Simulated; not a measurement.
Start from MgSe in the rock salt structure (space group Fm-3m, No. 225; a = 5.5080 Å). Axes: x, y, z lie along the cube axes.

Calculations: PBE (PAW, spin-orbit coupling left out).

Strains are applied to the cell and any free atomic positions relax.

One change was made to it. Results:

The energy rises by 1.8 meV/atom; the electron mass becomes 0.47 mₑ along k, 0.24 mₑ across (at X) (base: 0.48 mₑ along k, 0.24 mₑ across (at X)); the shortest interatomic distance falls by 0.041 Å to 2.713 Å.

Task: Name the change that was made.
(A) uniaxial strain ε_zz = −2.00 %
(B) uniaxial strain ε_zz = −1.50 %
(C) uniaxial strain ε_zz = +2.50 %

Result: B, uniaxial strain ε_zz = −1.50 %. For comparison, the energy relative to the base in the other runs: uniaxial strain ε_zz = −2.00 % gives +3.2 meV/atom; uniaxial strain ε_zz = +2.50 % gives +4.2 meV/atom.

The levels and masses belong to the bands next to the band gap. Masses are band curvatures over ±0.01 Å⁻¹ around the edge. Along k means along the line from Γ to the band edge. No phonon test of stability was made.
